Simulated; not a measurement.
MoS2: response to strain

Take MoS2 in the 2H-MoS2 type structure (space group P6_3/mmc, No. 194; a = 3.1730 Å, c = 12.4366 Å; layered, stacked along the Cartesian z axis) as the base. Axes: x lies along a and z along c of the hexagonal cell.

Strains are applied to the cell and any free atomic positions relax; under biaxial strain the out-of-plane vector relaxes too.

Levels (PAW): r2SCAN+rVV10 (500 eV, no spin-orbit coupling); HSE06 (420 eV, scalar-relativistic without spin-orbit coupling).

Band gaps by level, all at the geometries relaxed with r2SCAN+rVV10:

| case | r2SCAN+rVV10 | HSE06 |
|---|---|---|
| base | 1.01 eV | 1.47 eV |
| biaxial strain −1.01 %, plane normal [001], relaxed out of plane | 1.06 eV | [?] |
| biaxial strain −0.24 %, plane normal [001], relaxed out of plane | 1.02 eV | [?] |

**Question.** Complete the table.

**Answer.** 
- biaxial strain −1.01 %, plane normal [001], relaxed out of plane, HSE06: 1.54 eV
- biaxial strain −0.24 %, plane normal [001], relaxed out of plane, HSE06: 1.50 eV

Single points use the geometry relaxed with r2SCAN+rVV10. HSE06 was sampled on its mesh, a few special points and the semilocal edge points, so its gap is an upper bound. No phonon test of stability was made.
